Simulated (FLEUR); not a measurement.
# Convergence tests of k-point mesh and smearing on Cs (Im-3m, 1 atom in the cell)

```xyz
1
Lattice="-3.0347 3.0347 3.0347 3.0347 -3.0347 3.0347 3.0347 3.0347 -3.0347" Properties=species:S:1:pos:R:3 pbc="T T T"
Cs     0.0000     0.0000     0.0000
```

Base method: FLEUR with PBEsol, all-electron FLAPW (FLEUR), scalar-relativistic valence.

Base settings: Kmax = 3.8 1/bohr; GmaxXC = 15.2 1/bohr; xcFunctional = PBEs; jspins = 1; l_soc = F; mode = hist; fermiSmearingEnergy = 0.00367493 Htr; mesh (inpgen div1-3) = 4 4 4; inpgen gamma flag = true; Gmax = 15.2 1/bohr.

**The k-point mesh at a smearing width of 0.02 eV**

In this ladder: fermiSmearingEnergy = 0.00073499 Htr. Moved along: kpt_gamma.

Only quantities that move along the ladder and can be compared are tabulated.

```tsv
kpt_div	free energy less the last step's (meV/atom)
3 3 3	-73.18
4 4 4	68.96
7 7 7	-2.05
9 9 9	-2.15
10 10 10	3.57
12 12 12	1.99
18 18 18	0.00
```

State of the free energy at the end of the ladder: still drifting one way, by 3.6 meV/atom over the last two steps, so the last step is no safe reference.

7 7 7 and 9 9 9 differ by only 0.10 meV/atom in the free energy and lie about 2 meV/atom below the last step. As the last steps are still drifting down, the ladder does not show which of them is nearer the converged value.

**The width of Fermi-Dirac smearing**

In this ladder: kpt_div = 7 7 7; kpt_gamma = false.

Narrow widths need finer meshes than wide ones, so the last steps can hold mesh noise.

Only quantities that move along the ladder and can be compared are tabulated; the force on the single atom is zero by symmetry.

| fermiSmearingEnergy | free energy less the last step's (meV/atom) | energy extrapolated to zero width less the last step's (meV/atom) |
|---|---|---|
| 0.0367493 Htr | -1482.38 | -309.34 |
| 0.0183747 Htr | -386.84 | -26.88 |
| 0.0110248 Htr | -95.17 | -1.30 |
| 0.00734986 Htr | 0.00 | 0.00 |

Widest fermiSmearingEnergy that holds the free energy within 5 meV/atom: not settled: the last two steps still differ by 95 meV/atom, over half the tolerance, so the ladder does not show it.

Widest fermiSmearingEnergy that holds the energy extrapolated to zero width within 2 meV/atom: not settled: the last two steps still differ by 1.3 meV/atom, over half the tolerance, so the ladder does not show it.

The extrapolation to zero width removes most of the smearing's effect on the energy.

On the base run: the starting cell has typed, rounded lattice constants, without a prior relaxation at this level. Its lattice was rescaled by up to half a per cent. Values depend on the basis (sphere radii, cutoffs, local orbitals), which need not be converged.

Left out of this page: 1 run of the series outside the window shown, repeating another row's setting, or not comparable; 2 runs of the series failed or unconverged.
